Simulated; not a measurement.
## La on the 1x1 (111) surface of fcc Ni, ferromagnetic, one in a 2x2 cell, started at the site 'bridge Ni-Ni (span 2.5 Å)'

These are PBE (plane waves to 420 eV, PAW) values and carry that method's errors.

Slab: 17 atoms, 6.0 Å thick at the start under the adsorbate (thin: gaps and levels are the slab's own); k 7x7x1, smearing 0.1 eV, dipole-corrected; 8 atoms held, the rest relaxed; start symmetry kept, larger cells not searched; spin-polarised, no spin-orbit, no U, no dispersion correction. At the end it sits in a threefold hollow, bonded to 3 Ni; the next Ni is 3.45 Å away. In PBE it is, or lies within 0.03 eV of, the lowest of the starts that converged.

```json
{
 "adsorption energy against an atom of fcc La": "-1.98 eV",
 "work_function_of_the_top_face": "2.45 eV",
 "change_of_the_work_function": "-2.63 eV",
 "change_of_the_step_from_the_bottom_to_the_top_vacuum_level_against_the_clean_slab": "-2.61 eV",
 "energy_released_by_relaxation": "2.11 eV",
 "height of the binding atom over the mean of the host atoms within 0.3 Å of the top one": "2.029 Å",
 "magnetic_moment_of_the_cell": "8.37 μB",
 "nearest_host_atoms_of_the_binding_atom": "Ni at 2.53 Å, Ni at 2.53 Å, Ni at 2.54 Å",
 "largest_move_of_a_host_atom": "0.14 Å",
 "note": "in the relaxation the adsorbate left its starting site by 0.7 Å",
 "cost": "roughly 100 core-minutes"
}
```

A negative adsorption energy means that the adsorbate is more stable on the surface than in its reference.
